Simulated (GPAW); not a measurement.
## A self-consistent single point of Hf2Ni (I4/mcm, 6 atoms in the cell) with GPAW

Computed with PBEsol, GPAW PAW datasets PBEsol (made by gpaw-setup) (plane waves; GPAW).

The input file:

```python
from ase import Atoms
from ase.units import GPa
from gpaw import GPAW, PW, FermiDirac

atoms = Atoms(['Hf', 'Hf', 'Hf', 'Hf', 'Ni', 'Ni'],
              cell=[[-3.177870, 3.177870, 2.618040],
                    [3.177870, -3.177870, 2.618040],
                    [3.177870, 3.177870, -2.618040]],
              scaled_positions=[[0.834390, 0.665610, 0.500000],
                                [0.165610, 0.334390, 0.500000],
                                [0.665610, 0.165610, 0.831220],
                                [0.334390, 0.834390, 0.168780],
                                [0.750000, 0.750000, 0.000000],
                                [0.250000, 0.250000, 0.000000]],
              pbc=True)

calc = GPAW(mode=PW(850),
            xc='PBEsol',
            kpts={'size': (6, 6, 6), 'gamma': True},
            occupations=FermiDirac(0.1),
            nbands=-14,
            convergence={'density': 1e-05},
            symmetry={'symmorphic': False, 'tolerance': 0.0005},
            maxiter=100)

atoms.calc = calc

energy = atoms.get_potential_energy()
print('Energy (eV):', round(energy, 6))
forces = atoms.get_forces()
print('Forces (eV/Ang):')
print(forces.round(5))
stress = atoms.get_stress()
print('Stress (GPa, Voigt):', (stress / GPa).round(4))
```

Output (repeated stretches shortened):

```
Input parameters:
  convergence: {density: 1e-05}
  kpts: {gamma: True,
         size: (6, 6, 6)}
  maxiter: 100
  mode: {ecut: 850.0,
         name: pw}
  nbands: -14
  occupations: {fixmagmom: False,
                name: fermi-dirac,
                width: 0.1}
  symmetry: {symmorphic: False,
             tolerance: 0.0005}
  xc: PBEsol

species:
  Hf:
    name: Hafnium
    Z: 72.0
    valence: 12
    core: 60
    charge: 0.0
    file: Hf.PBEsol.gz

    # Using partial waves for Hf as LCAO basis

  Ni:
    name: Nickel
    Z: 28.0
    valence: 16
    core: 12
    charge: 0.0
    file: Ni.PBEsol.gz

    # Using partial waves for Ni as LCAO basis

Reference energy: -1721714.678930  # eV

Spin-paired calculation

site-packages/gpaw/utilities/gpts.py:44: UserWarning: Initial realspace grid (36,36,35) inconsistent with symmetries.
site-packages/gpaw/utilities/gpts.py:71: UserWarning: Using symmetrized grid: (36,36,36).

  warnings.warn('Using symmetrized grid: ({},{},{}).\n'.format(*N_c))
Convergence criteria:
 Maximum [total energy] change in last 3 cyles: 0.0005 eV / valence electron
 Maximum integral of absolute [dens]ity change: 1e-05 electrons / valence electron
 Maximum integral of absolute [eigenst]ate change: 4e-08 eV^2 / valence electron
 Maximum number of scf [iter]ations: 100

Symmetries present (total): 16
Symmetries with fractional translations: 8
216 k-points: 6 x 6 x 6 Monkhorst-Pack grid + [1/12,1/12,1/12]
30 k-points in the irreducible part of the Brillouin zone
       k-points in crystal coordinates                weights
   0:     0.00000000    0.00000000    0.00000000          1/216
   1:     0.16666667   -0.16666667    0.00000000          4/216
   2:     0.16666667   -0.16666667    0.16666667          4/216
   [... 7 lines left out ...]
          ...
  29:     0.50000000    0.50000000    0.50000000          1/216

Wave functions: Plane wave expansion
  Cutoff energy: 850.000 eV
  Number of coefficients (min, max): 5900, 5985
  Pulay-stress correction: 0.000000 eV/Ang^3 (de/decut=0.000000)

Occupation numbers: Fermi-Dirac:
  width: 0.1000  # eV

Eigensolver

Densities:
  Coarse grid: 36*36*36 grid
  Fine grid: 72*72*72 grid
  Total Charge: 0.000000

Density mixing:
  Method: separate
  Backend: pulay
  Linear mixing parameter: 0.05
  old densities: 5
  Damping of long wavelength oscillations: 50

Hamiltonian:
  XC and Coulomb potentials evaluated on a 72*72*72 grid
  External potential:
    NoExternalPotential

XC parameters: PBEsol with 2 nearest neighbor stencil

Number of atoms: 6
Number of atomic orbitals: 76
Number of bands in calculation: 54
Number of valence electrons: 80
Bands to converge: occupied

Density initialized from atomic densities
  54 bands from LCAO basis set

Atomic positions and initial magnetic moments

Positions:
   0 Hf     1.052574    2.125296    2.618040    ( 0.0000,  0.0000,  0.0000)
   1 Hf     2.125296    1.052574    0.000000    ( 0.0000,  0.0000,  0.0000)
   2 Hf     1.052574    4.230444    0.000000    ( 0.0000,  0.0000,  0.0000)
   3 Hf     2.125296   -1.052574    2.618040    ( 0.0000,  0.0000,  0.0000)
   4 Ni     0.000000   -0.000000    3.927060    ( 0.0000,  0.0000,  0.0000)
   5 Ni     0.000000    0.000000    1.309020    ( 0.0000,  0.0000,  0.0000)

Unit cell:
           periodic     x           y           z      points  spacing
  1. axis:    yes   -3.177870    3.177870    2.618040    36     0.1123
  2. axis:    yes    3.177870   -3.177870    2.618040    36     0.1123
  3. axis:    yes    3.177870    3.177870   -2.618040    36     0.1248

  Lengths:   5.201139   5.201139   5.201139
  Angles:  104.677036 104.677036 119.555047

Effective grid spacing dv^(1/3) = 0.1314

     iter     time        total  log10-change:
                         energy   eigst   dens
iter:   1 --:--:--   -52.654948
iter:   2 --:--:--   -51.310517   -0.56  -1.41
iter:   3 --:--:--   -50.773445   -1.01  -1.45
iter:   4 --:--:--   -52.983213   -0.96  -1.50
iter:   5 --:--:--   -50.860615   -1.26  -1.59
iter:   6 --:--:--   -51.077554   -1.18  -1.80
iter:   7 --:--:--   -51.227292   -2.17  -1.75
iter:   8 --:--:--   -50.632196   -2.18  -1.74
iter:   9 --:--:--   -50.387870   -1.92  -2.06
iter:  10 --:--:--   -50.373927   -2.97  -2.41
iter:  11 --:--:--   -50.367977c  -3.70  -2.84
iter:  12 --:--:--   -50.368394c  -4.02  -3.20
iter:  13 --:--:--   -50.367915c  -4.70  -3.18
iter:  14 --:--:--   -50.367900c  -5.44  -3.39
iter:  15 --:--:--   -50.367848c  -5.96  -3.42
iter:  16 --:--:--   -50.367725c  -5.11  -3.47
   [... 3 lines left out ...]
iter:  20 --:--:--   -50.367718c  -6.49  -3.97
iter:  21 --:--:--   -50.367709c  -6.79  -4.01
iter:  22 --:--:--   -50.367714c  -6.84  -4.06
iter:  23 --:--:--   -50.367718c  -7.21  -4.25
iter:  24 --:--:--   -50.367705c  -6.68  -4.37
iter:  25 --:--:--   -50.367707c  -7.75c -4.76
iter:  26 --:--:--   -50.367709c  -8.22c -4.79
iter:  27 --:--:--   -50.367707c  -8.06c -4.82
iter:  28 --:--:--   -50.367705c  -7.86c -5.00
iter:  29 --:--:--   -50.367705c  -8.88c -5.40c

Converged after 29 iterations.

Dipole moment: (-0.000000, -0.000000, -0.000000) |e|*Ang

Energy contributions relative to reference atoms: (reference = -1721714.678930)

Kinetic:        +29.440885
Potential:      -25.868077
External:        +0.000000
XC:             -52.149135
Entropy (-ST):   -0.202668
Local:           -1.690044
SIC:             +0.000000
--------------------------
Free energy:    -50.469039
Extrapolated:   -50.367705

Showing only first 2 kpts
 Kpt  Band  Eigenvalues  Occupancy
  0    38      9.67477    1.83730
  0    39      9.89868    1.09222
  0    40     10.03770    0.46112
  0    41     10.17415    0.14223

  1    38      9.78275    1.58639
  1    39      9.83546    1.38729
  1    40      9.97335    0.72633
  1    41     10.15063    0.17662

Fermi level: 9.91718

No gap
No difference between direct/indirect transitions
Energy (eV): -50.367705

Forces in eV/Ang:
  0 Hf   -0.07363    0.07363    0.00000
  1 Hf    0.07363   -0.07363    0.00000
  2 Hf   -0.07363   -0.07363   -0.00000
  3 Hf    0.07363    0.07363   -0.00000
  4 Ni   -0.00000    0.00000    0.00000
  5 Ni    0.00000    0.00000   -0.00000

Stress tensor:
     0.008136     0.000000     0.000000
     0.000000     0.008136    -0.000000
     0.000000    -0.000000     0.014564
Stress (GPa, Voigt): [ 1.3035  1.3035  2.3333 -0.      0.      0.    ]
```

The run converged in 29 iterations. GPAW prints stress with tension positive.

The starting cell comes from a database of computed structures (which also holds hypothetical and non-ambient phases and stackings), without a prior relaxation at this level. Spin-orbit coupling is off. Spin polarisation is off.

Cost on one core of a shared machine: roughly 5 min.
